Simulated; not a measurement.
BN (P6_3/mmc), PBEsol+D3BJ, rigid bands: N_c = 1.83e19 cm⁻³ at 300 K and an electron conductivity mass of 0.445 mₑ along y (a = (2.50, 0.00, 0.00) Å; b = (-1.25, 2.16, 0.00) Å; c = (0.00, 0.00, 6.45) Å).

**Question.** For 1e17 electrons per cm³ at 300 K, place the Fermi level, estimate the Seebeck coefficient of a parabolic band with constant τ, and give mobility and conductivity for τ = 10 fs.

**Answer.** The level lies k_BT ln(N_c/n) = 0.135 eV below the conduction-band minimum. S ≈ −(k_B/e)[ln(N_c/n) + 5/2] = -664 μV/K, against -666 μV/K from the full bands (mean over directions). μ = eτ/m = 39.5 cm²/(V·s) and σ = neμ = 0.633 S/cm. τ is assumed, not computed.

Band transport and this doping are assumed; polarons and phonon drag are left out. Spin-orbit coupling is left out. Geometry: cell and atoms relaxed with PBEsol+D3(BJ).
